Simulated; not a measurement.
Take GaP in the zinc blende structure (space group F-43m, No. 216; a = 5.506 Å) as the base.

The other end (x = 1) is GaAs in the zinc blende structure (space group F-43m, No. 216): 23.71 Å³/atom, gap 0.16 eV.

Computed with an electronic-structure code, PBE, PAW, cutoff 420 eV, no spin-orbit coupling.

Base values:

```
Property                                    Result
-----------------------------  -------------------
Valence-band top at Γ          0.00, 0.00, 0.00 eV
Shortest interatomic distance              2.384 Å
Band gap                                   1.58 eV
```

The change: a fraction x = 0.333 of the P sites is given to As, ordered in a cell of 6 atoms (starting symmetry Imm2) and fully relaxed.

Tabulated Pauling electronegativity and covalent radius: P 2.19, 1.07 Å; As 2.18, 1.19 Å.

Starting cell:

```xyz
6
Lattice="0.0000 -2.7941 -2.7941 -5.5881 0.0000 0.0000 2.7941 5.5881 -2.7941" Properties=species:S:1:pos:R:3 pbc="T T T"
P     -1.3970    -1.3970    -1.3970
As    -1.3970     1.3970    -4.1911
P     -4.1911     1.3970    -1.3970
Ga     0.0000     0.0000     0.0000
Ga     0.0000     2.7941    -2.7941
Ga    -2.7941     0.0000    -2.7941
```

**Question.** How does this affect the valence-band top at Γ?

**Answer.** The valence-band top at Γ (three highest levels, from the VBM) goes from 0.00, 0.00, 0.00 eV to 0.00, -0.06, -0.06 eV.

**Question.** Estimate the effect on the shortest interatomic distance.

**Answer.** The shortest interatomic distance hardly moves (2.384 Å against 2.386 Å).

**Question.** Estimate the effect on the band gap.

**Answer.** The band gap drops by 0.54 eV, from 1.58 eV to 1.04 eV.

These are small ordered cells, not random alloys; other orderings at the same x differ. Stability against distortions was not tested. A zero or small gap of GaAs can be the functional's error rather than a property of the material.
